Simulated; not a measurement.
WSe2: thickness series

The parent structure is WSe2 in the 2H-MoS2 type structure (space group P6_3/mmc, No. 194; a = 3.279 Å, c = 12.786 Å; layered, stacked along the Cartesian z axis).

Free-standing slabs (3 atom(s) a layer) normal to the stacking axis with 15 Å of vacuum; in-plane cell relaxed.

All numbers come from PBE-D3(BJ)/PAW, without spin-orbit coupling, earlier PAW set.

Notes on the quantities. layer's space group: with vacuum.

```tsv
variant	smallest direct gap	band gap	layer's space group	gap character
base	1.57 eV	0.87 eV	–	–
1 layer	1.67 eV	1.65 eV	P-6m2 (No. 187)	indirect, K → K–Γ (47 % along)
2 layers	1.62 eV	1.27 eV	P-3m1 (No. 164)	indirect, Γ → K–Γ (47 % along)
3 layers	1.60 eV	1.08 eV	P-6m2 (No. 187)	indirect, Γ → K–Γ (45 % along)
4 layers	1.58 eV	1.00 eV	P-3m1 (No. 164)	indirect, Γ → K–Γ (45 % along)
```

With W present, leaving out spin-orbit coupling can change the band edges. Stability against distortions was not tested. Labels are those of the standard path for the cell's own space group.
